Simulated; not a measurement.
Start from SnSe in the GeS type structure (space group Pnma, No. 62; a = 11.5358 Å, b = 4.1209 Å, c = 4.5782 Å; layered, stacked along the Cartesian x axis). Axes: x, y, z lie along a, b, c of the conventional cell.

Computed with r2SCAN+rVV10, PAW, 500 eV (spin-orbit coupling left out).

Strains are applied to the cell and any free atomic positions relax; under biaxial strain the out-of-plane vector relaxes too.

One change was made to it. Results:

```tsv
quantity	base	after
band gap	0.89 eV	0.87 eV
gap character	indirect, k = (0, 0, 0.429) in the run's primitive reciprocal basis → Y–Γ (33 % along)	indirect, Γ–Z (60 % along) → Y–Γ (33 % along)
shortest interatomic distance	2.757 Å	2.758 Å
pressure (mean of the normal stresses, compression positive)	0.00 GPa	0.08 GPa
```

Question: What was done to the base?
A. uniaxial strain ε_zz = −5.07 %
B. biaxial strain −0.25 %, plane normal [001], relaxed out of plane
C. biaxial strain +4.24 %, plane normal [001], relaxed out of plane
D. biaxial strain +1.05 %, plane normal [001], relaxed out of plane

Answer: B, biaxial strain −0.25 %, plane normal [001], relaxed out of plane. For comparison, the gap character in the other runs: uniaxial strain ε_zz = −5.07 % gives indirect, k = (0, 0, 0.429) in the run's primitive reciprocal basis → Γ; biaxial strain +4.24 %, plane normal [001], relaxed out of plane gives indirect, Y–Γ (33 % along) → Γ; biaxial strain +1.05 %, plane normal [001], relaxed out of plane gives indirect, k = (0, 0, 0.429) in the run's primitive reciprocal basis → Y–Γ (33 % along).

Stability against distortions was not tested.
